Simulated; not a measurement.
Input:

End structure of Cl on the 1x1 (111) surface of fcc Cu, one in a 2x1 cell, started at the site 'bridge Cu-Cu (span 2.6 Å)':

```yaml
crystal:
  lattice:
    - [5.13360, 0.00000, 0.00000]
    - [-1.28340, 2.22291, 0.00000]
    - [0.00000, 0.00000, 25.50000]
  atoms:
    - { symbol: Cu, position: [0.16667, 0.66667, 0.37817] }
    - { symbol: Cu, position: [0.66667, 0.66667, 0.37817] }
    - { symbol: Cu, position: [0.33333, 0.33333, 0.45940] }
    - { symbol: Cu, position: [0.83333, 0.33333, 0.45940] }
    - { symbol: Cu, position: [0.00194, 0.00194, 0.54142] }
    - { symbol: Cu, position: [0.49528, 0.99528, 0.54040] }
    - { symbol: Cu, position: [0.16375, 0.66375, 0.62477] }
    - { symbol: Cu, position: [0.66314, 0.66314, 0.61891] }
    - { symbol: Cl, position: [0.15949, 0.15949, 0.70837] }
```

Slab: 9 atoms, 6.2 Å thick at the start under the adsorbate (thin: gaps and levels are the slab's own); k 6x12x1, smearing 0.1 eV, dipole-corrected; 4 atoms held, the rest relaxed; start symmetry kept, larger cells not searched; no spin, no spin-orbit, no U, no dispersion correction. At the end it is bonded to 2 Cu. The coverage is high, one Cl to two surface Cu, and each Cl sits only 2.6 Å from its periodic images along the short axis; their repulsion makes the binding much weaker than that of an isolated Cl. In PBE this state lies 0.10 eV over the lowest of the starts that converged ('top Cu').

A negative adsorption energy means that the adsorbate is more stable on the surface than in its reference.

Q: Give the change of the step from the bottom to the top vacuum level, against the clean slab at the level PBE.

A: 0.71 eV

Q: What adsorption energy against ½ Cl2(g) does PBE give?

A: -63 kJ/mol

Q: Predict the change of the work function from PBE.

A: 0.79 eV

Q: What is the computed work function of the top face (PBE)?

A: 5.56 eV
